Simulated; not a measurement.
Start of a relaxation of Al0.25Ga0.75N (wurtzite type, (10-10) cell of 16 atoms) strained to AlN (held in plane at the lattice of AlN; the alloy is one fixed pattern in a 16-atom cell, repeated, and so ordered):

```xyz
16
Lattice="6.2605 0.0000 0.0000 0.0000 5.0182 0.0000 0.0000 0.0000 5.6413" Properties=species:S:1:pos:R:3 pbc="T T T"
Al     0.0000     0.0000     0.0000
Ga     3.1302     0.0000     0.0000
N      0.0000     1.8868     0.0000
N      3.1302     1.8868     0.0000
Ga     1.5651     2.5091     0.9402
Al     4.6953     2.5091     0.9402
N      1.5651     4.3959     0.9402
N      4.6953     4.3959     0.9402
Ga     1.5651     0.0000     2.8207
Ga     4.6953     0.0000     2.8207
N      1.5651     1.8868     2.8207
N      4.6953     1.8868     2.8207
Ga     0.0000     2.5091     3.7609
Ga     3.1302     2.5091     3.7609
N      0.0000     4.3959     3.7609
N      3.1302     4.3959     3.7609
```

Method: PBE (plane waves to 420 eV, PAW). No spin–orbit coupling. Its k-point mesh 5×6×6, Fermi–Dirac width 0.01 eV.

Held fixed: cell quantities a, b, angles; free forces relaxed under 0.015 eV/Å.

Q: What does it relax into, and how much energy is released?

A: The energy falls by 0.308 eV, and the end has space group P2_1, which the start had and the run cannot lower.

```xyz
16
Lattice="6.2605 0.0000 0.0000 0.0000 5.0182 0.0000 0.0000 0.0000 5.6278" Properties=species:S:1:pos:R:3 pbc="T T T"
Al    -0.0093    -0.0184     0.0009
Ga     3.1412    -0.0182     0.0004
N     -0.0421     1.8618     0.0042
N      3.1686     1.9253     0.0048
Ga     1.5541     2.4909     0.9376
Al     4.7046     2.4907     0.9370
N      1.5267     4.4344     0.9331
N      4.7374     4.3709     0.9338
Ga     1.5535    -0.0205     2.8082
Ga     4.7087    -0.0192     2.7908
N      1.5601     1.9144     2.8015
N      4.6990     1.9220     2.7403
Ga    -0.0134     2.4899     3.7749
Ga     3.1418     2.4886     3.7575
N     -0.0037     4.4311     3.8255
N      3.1353     4.4235     3.7642
```
